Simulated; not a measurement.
Strongest site found for several adsorbates on hcp Ti (0001).

These are PBE (plane waves to 420 eV, PAW) values and carry that method's errors.

Counted are starts at which the adsorbate stayed whole and on top. Thin slabs; no dispersion, zero-point or thermal terms; negative values mean binding.

| adsorbate, area an adsorbate | reference | bonded to | E_ads (eV) | shortest bond to the host (Å) |
|---|---|---|---|---|
| Br, 30 Å² | ½ Br2(g) | 3 Ti | -3.20 | 2.67 |
| I, 30 Å² | ½ I2(g) | 3 Ti | -2.77 | [?] |
| NH3, 30 Å² | NH3(g) | Ti | [?] | [?] |
| Si, 30 Å² | bulk silicon, per atom | 3 Ti | [?] | 2.52 |

**Question.** Complete the blanks.

**Answer.** 
- I, 30 Å², shortest bond to the host (Å): 2.88
- NH3, 30 Å², E_ads (eV): -0.86
- NH3, 30 Å², shortest bond to the host (Å): 2.22
- Si, 30 Å², E_ads (eV): -0.56
